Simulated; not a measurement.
Rh: stress against strain

Rh (fcc, Fm-3m, 13.520 Å³/atom at rest) under an equal strain ε in the (001) plane with the normal axis free, as in a coherent film. PBEsol in a plane-wave DFT program (PAW, default set), 420 eV, 30×30×30 Γ-centred mesh, Fermi-Dirac smearing 0.10 eV; ions are relaxed within the symmetry of each cell. Stress is positive for a compressed cell.

Here s stands for strain and y for stress xx.

```csv
strain (%),stress xx (GPa)
-1.50,7.93
-1.00,5.15
-0.50,2.51
0.00,0.00
0.50,-2.38
1.00,-4.63
1.50,-6.75
3.00,?
```

The 7 complete rows are fitted with a straight line, y against s. Means: s 0, y 0.261. About the means, the sum of products is -34.245 and the sum of squares of s is 7.0000; the slope is their ratio. Least squares gives y = 0.261 - 4.8921·s. Residuals (row less fit): 0.331, -0.003, -0.197, -0.261, -0.195, 0.001, 0.327; standard error 0.269 (degrees of freedom: 5). The slope gives the biaxial elastic modulus of this plane = 489 ± 10 GPa.

Task: Estimate the missing y (s = 3.00); what did the run itself give?

Result: y = 0.261 - 4.8921 × 3.0 = -14.415 GPa. The calculation gives -12.35 GPa, 2.065 GPa above the prediction (10.2 % of the range of y in the table once this row is filled in). The row lies outside the fitted rows, so this is an extrapolation. From the scatter of the fitted rows alone, a prediction at this place has a standard error of 0.419 GPa, so the miss is 4.9 times that.

One order more, fitted to all 13 runs of the series, follows each within 0.01, so the miss is the next term of a smooth law. In a metal these values are sensitive to mesh and smearing; energies are taken to zero smearing, stresses follow the free energy. Rows are the converged runs of the series near zero and its far end; series whose fitted rows scatter by over a few per cent of the range, as at a crossing or softening among them, aren't shown in this form. Most that stay on the fit to the last digits aren't either.
